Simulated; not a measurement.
# Equilibrium lattice constant a of SnO2 (P4₂/mnm, No. 136, rutile; a is that of the 6-atom tetragonal cell, run as a doubled cell of 12 atoms; start mp-1041584) at several levels of theory

No measured value is used here.

```tsv
level (code)	value (Å)
LDA	4.723
PBE	4.828
PBEsol	___
PBE-D3(BJ)	4.794
r²SCAN+rVV10	4.745
```

Problem. Fill in the missing entries.

Solution. 
- PBEsol, value (Å): 4.769

Cutoffs differ between the levels. The program's density-functional and Hartree–Fock values are scalar-relativistic unless marked +SOC, with PAW data made under PBE.

A start named mp-… is a Materials Project structure; this one is rutile, the stable phase of SnO2 at ambient conditions.
